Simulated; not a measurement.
The parent structure is SiC in the zinc blende structure (space group F-43m, No. 216; a = 4.3797 Å). Axes: x, y, z lie along the cube axes.

All numbers come from PBE, PAW, 420 eV (no spin-orbit coupling), earlier PAW set.

Before the change:

* **Smallest direct gap**: 4.53 eV

Now apply this change: uniaxial stress, 8 GPa tension along x, with the cell and atoms free to relax against it.

### Question
Estimate the effect on the strain response.

### Answer
The strain response (xx, yy, zz) is (+2.42, −0.56, −0.56) %.

### Question
What happens to the energy relative to the base?

### Answer
The energy rises by 6.2 meV/atom.

### Question
Predict the new smallest direct gap.

### Answer
The smallest direct gap decreases by 0.04 eV (4.53 eV → 4.49 eV).

Beyond what the load breaks, stability against distortions was not tested.
